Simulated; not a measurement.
The starting structures come from a database of crystals and need not be the phases stable at ambient conditions.

## Evanescent states of Mg$_{2}$FeH$_{6}$ (Fm-3m, not sure to be the ambient phase, 9 atoms a cell, 7.1 Å³ an atom) along the normal of (111)

Calculation: r2SCAN (plane waves, PAW).

The gap is the functional's own, uncorrected, and κ follows it; spin-orbit coupling is left out.

Energies count from the valence-band top; κ is the least over a 12×12 mesh across the current.

```
E (eV)  κ (1/Å)  where
------  -------  -----
0.07      0.304  off Γ
0.20      0.483  off Γ
0.33      0.498      Γ
0.46      0.474      Γ
0.58        ___      Γ
0.71        ___      Γ
0.84        ___      Γ
0.97        ___      Γ
1.10        ___      Γ
1.24        ___      Γ
1.36        ___      Γ
1.50        ___      Γ
1.62        ___  off Γ
1.75        ___  off Γ
1.89        ___  off Γ
2.02      0.314  off Γ
2.15      0.269  off Γ
2.27      0.214  off Γ
2.40      0.131  off Γ
```

Q: Complete the blanks.

A: 
- 0.58, κ (1/Å): 0.461
- 0.71, κ (1/Å): 0.452
- 0.84, κ (1/Å): 0.447
- 0.97, κ (1/Å): 0.442
- 1.10, κ (1/Å): 0.439
- 1.24, κ (1/Å): 0.437
- 1.36, κ (1/Å): 0.434
- 1.50, κ (1/Å): 0.432
- 1.62, κ (1/Å): 0.417
- 1.75, κ (1/Å): 0.386
- 1.89, κ (1/Å): 0.352
